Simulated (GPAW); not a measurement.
# Short convergence ladders for a (111) slab of Mg2Si (cut from a parent of space group no. 225; 6 atoms in the cell)

```
Mg2Si
1.0
    4.47666     0.00000     0.00000
    2.23833     3.87690     0.00000
    0.00000     0.00000    19.48280
Mg Si
4 2
Cartesian
  4.47666   2.58460   6.99999
  2.23833   1.29230   8.82760
  0.00000   0.00000  10.65520
  4.47666   2.58460  12.48280
  0.00000   0.00000   7.91380
  2.23833   1.29230  11.56900
```

Base method: LDA (Perdew-Wang 92), GPAW PAW datasets LDA (gpaw-data 1.0.1) (plane waves; GPAW 25.7.0).

Base settings: mode = pw; ecut = 850 eV; xc = LDA; kpts = 3 3 1; mesh shift (steps) = 0 0 0; occupations.name = fermi-dirac; occupations.width = 0.01 eV; nbands = -10; convergence.density = 1e-05 e/electron; convergence.energy = 1e-05 eV/electron.

The count of work is k-points × plane waves × bands × iterations; it is no time. Core times come from one kind of shared machine, to one figure; runs under 30 s give none.

**The vacuum**

In this ladder: nbands = -4; convergence.bands = -2.

The mesh stays at the base's, so the ladder's end is converged at best in this setting alone.

Only quantities that move along the ladder and can be compared are tabulated.

| vacuum between outermost atoms (Å) | free energy less the last step's (meV/atom) | largest difference of a force vector from the last step's (eV/Å) | count of work / last | core time / last (rough) |
|---|---|---|---|---|
| 3.0 | -59.07 | 0.506 | 0.14 | – |
| 5.0 | 11.26 | 0.089 | 0.26 | 0.2 |
| 7.0 | 3.44 | 0.025 | 0.26 | 0.3 |
| 10.0 | 0.20 | 0.001 | 0.36 | 0.3 |
| 14.0 | 0.01 | 0.000 | 0.50 | 0.6 |
| 30.0 | 0.00 | 0.000 | 1.0 | 1 |

Smallest vacuum between outermost atoms (Å) that holds the forces within 0.005 eV/Å of the last step, with all finer ones: 10.0, at 0.36 of the last step's count of work and about 0.3 of the last step's time; the step before is off by 0.025 eV/Å.

Smallest vacuum between outermost atoms (Å) that holds the free energy within 1 meV/atom of the last step, with all finer ones: 10.0, at 0.36 of the last step's count of work and about 0.3 of the last step's time; the step before is off by 3.4 meV/atom.

**The k-point mesh**

Moved along: nbands, convergence.bands.

Only quantities that move along the ladder and can be compared are tabulated.

| kpts | free energy less the last step's (meV/atom) | largest difference of a force vector from the last step's (eV/Å) | count of work / last | core time / last (rough) |
|---|---|---|---|---|
| 2 2 1 | 345.01 | 0.437 | 0.10 | 0.2 |
| 3 3 1 | 112.63 | 0.092 | 0.16 | 0.1 |
| 5 5 1 | 12.23 | 0.022 | 0.26 | 0.3 |
| 7 7 1 | 2.39 | 0.007 | 0.42 | 0.5 |
| 12 12 1 | 0.00 | 0.000 | 1.0 | 1 |

Coarsest kpts that holds the free energy within 5 meV/atom of the last step, with all finer ones: 7 7 1, at 0.42 of the last step's count of work; the step before is off by 12 meV/atom.

Coarsest kpts that holds the forces within 0.02 eV/Å of the last step, with all finer ones: 7 7 1, at 0.42 of the last step's count of work; the step before is off by 0.022 eV/Å.

**The plane-wave cutoff**

Moved along: nbands, convergence.bands.

The mesh stays at the base's, so the ladder's end is converged at best in this setting alone.

Only quantities that move along the ladder and can be compared are tabulated.

| ecut | free energy less the last step's (meV/atom) | count of work / last | core time / last (rough) |
|---|---|---|---|
| 425 eV | 25.76 | 0.11 | – |
| 510 eV | 4.77 | 0.16 | – |
| 595 eV | 0.69 | 0.21 | 0.2 |
| 850 eV | 0.02 | 0.37 | 0.2 |
| 1020 eV | 0.00 | 0.47 | 0.2 |
| 1700 eV | 0.00 | 1.0 | 1 |

Coarsest ecut that holds the free energy within 0.5 meV/atom of the last step, with all finer ones: 850 eV, at 0.37 of the last step's count of work and about 0.2 of the last step's time; the step before is off by 0.69 meV/atom.

On the base run: the starting cell has typed, rounded lattice constants, without a prior relaxation at this level. The slab is cut from that crystal, and its faces are unrelaxed. Its lattice was rescaled by up to half a per cent. Spin polarisation is off, though cut faces can carry moments.
